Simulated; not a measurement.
## GaAs, response to strain

The reference is GaAs in the zinc blende structure (space group F-43m, No. 216; a = 5.7456 Å). Axes: x, y, z lie along the cube axes.

Strains are applied to the cell and any free atomic positions relax; under biaxial strain the out-of-plane vector relaxes too.

All numbers come from PBE/PAW, no spin-orbit coupling.

| biaxial strain, plane normal [111], relaxed out of plane (%) | band gap (eV) |
|---|---|
| -2.5 | 0.32 |
| -2.08 | 0.30 |
| -1.67 | 0.28 |
| -1.25 | 0.26 |
| -0.83 | ? |
| -0.42 | 0.19 |
| 0 | 0.16 |

Q: Fit E_g = E₀ + Dε (ε in %) to the rows shown and predict the withheld row.

A: Least squares on the printed values gives E₀ = 0.17 eV, D = -65.2 meV per % of strain (largest residual 0.01 eV); this predicts 0.22 eV, and the run gives 0.23 eV, in agreement.

Whether these cells are dynamically stable was not tested. A zero or small gap of GaAs can be the functional's error rather than a property of the material.
